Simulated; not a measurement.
Consider the energy of configuration A over configuration B. The value is E(A) − E(B).

Cell A: a slab of composition Si28Ge4H8 built on Si (diamond, Fd-3m) (100), with 20 atoms on that crystal's sites, 40 atoms, square cell of 7.74 Å (59.8 Å²), symmetry Pm within 0.02 Å, 12.2 Å thick under 16 Å of vacuum, in-plane vectors held at the crystal's; planes from bottom to top: H4 | Si4 × 6 | Ge4 | Si4 | H4; foreign atoms: two times Ge bound to 4 Si at 2.40–2.42 Å; two times Ge bound to 4 Si at 2.39–2.40 Å; eight times H bound to 1 Si at 1.50 Å; spin state with PBE: run without spin, k-point mesh 3×3×1.
```yaml
crystal:
  lattice:
    - [7.73573, 0.00000, 0.00000]
    - [0.00000, 7.73573, 0.00000]
    - [0.00000, 0.00000, 27.91659]
  atoms:
    - { symbol: Si, position: [0.00000, 0.09659, 0.33319] }
    - { symbol: Si, position: [0.25000, 0.01455, 0.37595] }
    - { symbol: Si, position: [0.25000, 0.24491, 0.43110] }
    - { symbol: Si, position: [0.00000, 0.24473, 0.47844] }
    - { symbol: Si, position: [0.00000, 0.99380, 0.52669] }
    - { symbol: Si, position: [0.25000, 0.99556, 0.57641] }
    - { symbol: Ge, position: [0.25000, 0.26291, 0.62117] }
    - { symbol: Si, position: [0.00000, 0.34221, 0.66680] }
    - { symbol: Si, position: [0.00000, 0.40843, 0.33495] }
    - { symbol: Si, position: [0.25000, 0.48566, 0.37870] }
    - { symbol: Si, position: [0.25000, 0.75415, 0.42123] }
    - { symbol: Si, position: [0.00000, 0.75556, 0.47125] }
    - { symbol: Si, position: [0.00000, 0.50642, 0.52027] }
    - { symbol: Si, position: [0.25000, 0.50646, 0.56742] }
    - { symbol: Ge, position: [0.25000, 0.73787, 0.62453] }
    - { symbol: Si, position: [0.00000, 0.65193, 0.66885] }
    - { symbol: Si, position: [0.50000, 0.09659, 0.33319] }
    - { symbol: Si, position: [0.75000, 0.01455, 0.37595] }
    - { symbol: Si, position: [0.75000, 0.24491, 0.43110] }
    - { symbol: Si, position: [0.50000, 0.24473, 0.47844] }
    - { symbol: Si, position: [0.50000, 0.99380, 0.52669] }
    - { symbol: Si, position: [0.75000, 0.99556, 0.57641] }
    - { symbol: Ge, position: [0.75000, 0.26291, 0.62117] }
    - { symbol: Si, position: [0.50000, 0.34221, 0.66680] }
    - { symbol: Si, position: [0.50000, 0.40843, 0.33495] }
    - { symbol: Si, position: [0.75000, 0.48566, 0.37870] }
    - { symbol: Si, position: [0.75000, 0.75415, 0.42123] }
    - { symbol: Si, position: [0.50000, 0.75556, 0.47125] }
    - { symbol: Si, position: [0.50000, 0.50642, 0.52027] }
    - { symbol: Si, position: [0.75000, 0.50646, 0.56742] }
    - { symbol: Ge, position: [0.75000, 0.73787, 0.62453] }
    - { symbol: Si, position: [0.50000, 0.65193, 0.66885] }
    - { symbol: H, position: [0.00000, 0.03218, 0.28239] }
    - { symbol: H, position: [0.00000, 0.26763, 0.71652] }
    - { symbol: H, position: [0.00000, 0.47953, 0.28480] }
    - { symbol: H, position: [0.00000, 0.71894, 0.71936] }
    - { symbol: H, position: [0.50000, 0.03218, 0.28239] }
    - { symbol: H, position: [0.50000, 0.26763, 0.71652] }
    - { symbol: H, position: [0.50000, 0.47953, 0.28480] }
    - { symbol: H, position: [0.50000, 0.71894, 0.71936] }
```

Cell B: a slab of Si (diamond, Fd-3m) cut along (100), 40 atoms, square cell of 7.74 Å (59.8 Å²), symmetry Pm within 0.02 Å, 12.2 Å thick under 16 Å of vacuum, in-plane vectors held at the crystal's; planes from bottom to top: H4 | Si4 × 7 | Ge4 | H4; added, foreign or displaced atoms, above the top plane and below the bottom plane: two times Si2H2, a dimer with each Si bound to 2 Si of the next plane at 2.36 Å; two times Ge2H2, a dimer with each Ge bound to 2 Si of the next plane at 2.39 Å; spin state with PBE: run without spin, k-point mesh 3×3×1.
```yaml
crystal:
  lattice:
    - [7.73573, 0.00000, 0.00000]
    - [0.00000, 7.73573, 0.00000]
    - [0.00000, 0.00000, 27.91659]
  atoms:
    - { symbol: Si, position: [0.00000, 0.09636, 0.33350] }
    - { symbol: Si, position: [0.25000, 0.01442, 0.37628] }
    - { symbol: Si, position: [0.25000, 0.24515, 0.43132] }
    - { symbol: Si, position: [0.00000, 0.24481, 0.47864] }
    - { symbol: Si, position: [0.00000, 0.99398, 0.52686] }
    - { symbol: Si, position: [0.25000, 0.99583, 0.57682] }
    - { symbol: Si, position: [0.25000, 0.26315, 0.61948] }
    - { symbol: Ge, position: [0.00000, 0.33533, 0.66590] }
    - { symbol: Si, position: [0.00000, 0.40829, 0.33511] }
    - { symbol: Si, position: [0.25000, 0.48564, 0.37885] }
    - { symbol: Si, position: [0.25000, 0.75387, 0.42153] }
    - { symbol: Si, position: [0.00000, 0.75544, 0.47157] }
    - { symbol: Si, position: [0.00000, 0.50622, 0.52059] }
    - { symbol: Si, position: [0.25000, 0.50581, 0.56806] }
    - { symbol: Si, position: [0.25000, 0.73739, 0.62257] }
    - { symbol: Ge, position: [0.00000, 0.66002, 0.66803] }
    - { symbol: Si, position: [0.50000, 0.09636, 0.33350] }
    - { symbol: Si, position: [0.75000, 0.01442, 0.37628] }
    - { symbol: Si, position: [0.75000, 0.24515, 0.43132] }
    - { symbol: Si, position: [0.50000, 0.24481, 0.47864] }
    - { symbol: Si, position: [0.50000, 0.99398, 0.52686] }
    - { symbol: Si, position: [0.75000, 0.99583, 0.57682] }
    - { symbol: Si, position: [0.75000, 0.26315, 0.61948] }
    - { symbol: Ge, position: [0.50000, 0.33533, 0.66590] }
    - { symbol: Si, position: [0.50000, 0.40829, 0.33511] }
    - { symbol: Si, position: [0.75000, 0.48564, 0.37885] }
    - { symbol: Si, position: [0.75000, 0.75387, 0.42153] }
    - { symbol: Si, position: [0.50000, 0.75544, 0.47157] }
    - { symbol: Si, position: [0.50000, 0.50622, 0.52059] }
    - { symbol: Si, position: [0.75000, 0.50581, 0.56806] }
    - { symbol: Si, position: [0.75000, 0.73739, 0.62257] }
    - { symbol: Ge, position: [0.50000, 0.66002, 0.66803] }
    - { symbol: H, position: [0.00000, 0.03176, 0.28271] }
    - { symbol: H, position: [0.00000, 0.25779, 0.71716] }
    - { symbol: H, position: [0.00000, 0.47892, 0.28491] }
    - { symbol: H, position: [0.00000, 0.72982, 0.72011] }
    - { symbol: H, position: [0.50000, 0.03176, 0.28271] }
    - { symbol: H, position: [0.50000, 0.25779, 0.71716] }
    - { symbol: H, position: [0.50000, 0.47892, 0.28491] }
    - { symbol: H, position: [0.50000, 0.72982, 0.72011] }
```

Plane-wave PAW calculations with the program, its default PAW set, cutoff 420 eV, 500 eV for r2SCAN. The structures are at rest with PBE, within the held lattices; other levels are single points on them. HSE06 runs on coarser k-point meshes, mended by the PBE difference between the two meshes. Neutral cells; Fermi-Dirac smearing of at most 0.05 eV in the solids, energies taken to zero width. The lattices are those relaxed with PBE or held as stated, so at other levels the solids can be strained, which adds to the spread. Larger cells are relaxed from a start prepared with the learned potential CHGNet, on a coarser mesh till forces fall under 0.03 eV/Å, which some starts already meet. A dispersion term (D3(BJ), or D4 for r2SCAN) was computed beside these levels and is taken off wherever the name lacks it. Static lattices, no vibrational contributions. Cells are local rest points, mostly with their start's symmetry. No correction for cell size. Cell A has symmetry Pm within 0.02 Å and got no random move, so less symmetric positions, which may lie lower, weren't tried. Cell B has symmetry Pm within 0.02 Å and got no random move, so less symmetric positions, which may lie lower, weren't tried.

Task: What value does r2SCAN give?

Result: -0.41 eV for A less B, so A lies lower.

Task: What do the other levels give, and how wide is the spread?

Result: 
| Functional | value (eV) | less r2SCAN |
|---|---|---|
| PBE | -0.34 | 0.07 |
| HSE06 | -0.39 | 0.02 |

The levels shown span 0.07 eV, from r2SCAN (-0.41) to PBE (-0.34).
